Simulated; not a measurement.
**A computed series for hypothetical zinc blende NaI: thickness series**

Take NaI in the zinc blende structure (space group F-43m, No. 216; a hypothetical phase, not in the database extracts checked) as the base.

```yaml
crystal:
  lattice:
    - [0.00000, 3.52942, 3.52942]
    - [3.52942, 0.00000, 3.52942]
    - [3.52942, 3.52942, 0.00000]
  atoms:
    - { symbol: I, position: [0.75000, 0.75000, 0.75000] }
    - { symbol: Na, position: [0.00000, 0.00000, 0.00000] }
```

Cartesian axes are those of the cell as printed.

Free-standing slabs (2 atom(s) a layer) normal to [110] with 15 Å of vacuum; in-plane cell held at bulk, atoms relaxed. The single layer starts flat and symmetry keeps it so; buckling was not tried.

Level of theory: PBEsol/PAW, without spin-orbit coupling.

Notes on the quantities. excess energy per area of both faces: slab less bulk energy over the cell's area: twice a surface energy.

```tsv
variant	band gap	excess energy per area of both faces	gap character
base	3.75 eV	–	–
1 layer	[?]	–	[?]
2 layers	4.19 eV	0.24 J/m²	direct at Γ
3 layers	3.86 eV	0.25 J/m²	indirect, X → Γ
4 layers	3.86 eV	0.25 J/m²	indirect, Γ–X (80 % along) → Γ
5 layers	3.77 eV	0.25 J/m²	indirect, X → Γ
6 layers	3.74 eV	0.25 J/m²	indirect, X → Γ
7 layers	3.71 eV	0.25 J/m²	indirect, X → Γ
```

Problem. Some entries are withheld; estimate them.

Solution. 
- 1 layer, band gap: 3.81 eV
- 1 layer, gap character: indirect, U → Γ

Slab and bulk use different k-meshes, which limits the precision of the excess energy. Spin-orbit coupling, missing from the scalar runs, can matter with I. No phonon test of stability was made. k-point labels follow each cell's own Brillouin zone.
